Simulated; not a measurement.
## Hypothetical P6_3/mmc PbI2, pressure series

The parent structure is PbI₂ in the 2H-MoS2 type structure (space group P6_3/mmc, No. 194; a = 4.398 Å, c = 14.845 Å; a hypothetical phase, not in the database extracts checked).

Cell and atoms are relaxed at each pressure.

Levels (PAW, earlier PAW set): PBE-D3(BJ) (420 eV, no spin-orbit coupling); PBEsol-D3(BJ) (420 eV, no spin-orbit coupling).

The base cell above is that of PBE-D3(BJ); each level relaxes its own structures.

```tsv
case	band gap, PBE-D3(BJ)	band gap, PBEsol-D3(BJ)
pressure 0.3 GPa	1.85 eV	1.26 eV
pressure 0.7 GPa	1.69 eV	?
pressure 1.5 GPa	1.40 eV	0.81 eV
pressure 3 GPa	0.93 eV	0.33 eV
pressure 5 GPa	0.39 eV	?
pressure 7.5 GPa	zero	?
pressure 10 GPa	zero	zero
```

Problem. What belongs in the blanks?

Solution. 
- pressure 0.7 GPa, band gap, PBEsol-D3(BJ): 1.10 eV
- pressure 5 GPa, band gap, PBEsol-D3(BJ): zero
- pressure 7.5 GPa, band gap, PBEsol-D3(BJ): zero

The two levels differ by at most about 0.61 eV. Near ties aside, they put the cases in the same order.

A case with no gap was solved on a k-mesh chosen for an insulator, which is coarse for it. Spin-orbit coupling, missing from the scalar runs, can matter with I and Pb. Load acts through the strain it causes; cell and atoms are relaxed under it. No phonon test of stability was made. Competing high-pressure phases were not computed. All final runs are without spin polarisation. A zero or small gap of PbI2 under pressure 5 GPa, PbI2 under pressure 7.5 GPa and PbI2 under pressure 10 GPa can be the functional's error rather than a property of the material.
